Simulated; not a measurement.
Base system: W$_{2}$C (space group P-3m1, No. 164).

```yaml
crystal:
  lattice:
    - [3.04152, 0.00000, 0.00000]
    - [-1.52076, 2.63404, 0.00000]
    - [0.00000, 0.00000, 4.64726]
  atoms:
    - { symbol: C, position: [0.00000, 0.00000, 0.00000] }
    - { symbol: W, position: [0.33333, 0.66667, 0.25452] }
    - { symbol: W, position: [0.66667, 0.33333, 0.74548] }
```

Cartesian axes are those of the cell as printed.

All numbers come from Kohn–Sham DFT with the r2SCAN+rVV10 functional, run with PAW and 500 eV plane waves, scalar-relativistic without spin-orbit coupling.

Strains are applied to the cell and any free atomic positions relax; under biaxial strain the out-of-plane vector relaxes too.

One change was made to it. Results:

```json
[
 {"quantity": "pressure (mean of the normal stresses, compression positive)", "base": "0.0 GPa", "after": "-0.9 GPa"},
 {"quantity": "shortest interatomic distance", "base": "4.001 bohr", "after": "4.004 bohr"},
 {"quantity": "band gap", "base": "zero", "after": "zero"}
]
```

**Question.** What was done to the base?
A) uniaxial strain ε_zz = +0.23 %
B) isotropic strain +5.35 %
C) uniaxial strain ε_xx = −4.90 %
D) biaxial strain −0.34 %, plane normal [001], relaxed out of plane

**Answer.** A, uniaxial strain ε_zz = +0.23 %. For comparison, the pressure in the other runs: biaxial strain −0.34 %, plane normal [001], relaxed out of plane gives 1.0 GPa; uniaxial strain ε_xx = −4.90 % gives 18.6 GPa; isotropic strain +5.35 % gives -36.4 GPa.

Without a gap, meshes like the base's 18×18×10 leave anisotropic stresses uncertain by several tenths of a GPa, and small strain energies with them. No phonon test of stability was made. All final runs are without spin polarisation.
